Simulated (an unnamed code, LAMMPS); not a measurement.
Σ33 (118) [1-10] symmetric tilt, annealed from start 2, in Al (fcc). Cell 23.22 × 17.15 × 26.15 Å, Al612, 612 atoms. Prepared with Mendelev's EAM (Al_mm.eam.fs) (LAMMPS): 40 ps at 600 K, cooling over 40 ps and minimisation with the cell free along the normal, at the potential's lattice parameter; then scaled to the PBE one. 

Basis: localised support functions (accuracy medium) on a full density matrix. k-points: zone centre alone; occupations: Fermi-Dirac, 0.10 eV; spin polarisation not allowed. Scalar-relativistic, no spin-orbit coupling.

**Question.** Give the bonding at the level the unnamed code with PBE, support functions at accuracy medium on the grid of 420 eV.

**Answer.** 
coordination (neighbours within 3.337 Å): 31.4 % 11-fold, 60.8 % 12-fold, 7.8 % 13-fold
Al-Al bonds, mean ± spread: 2.881 ± 0.096 Å
pressure: -0.64 GPa
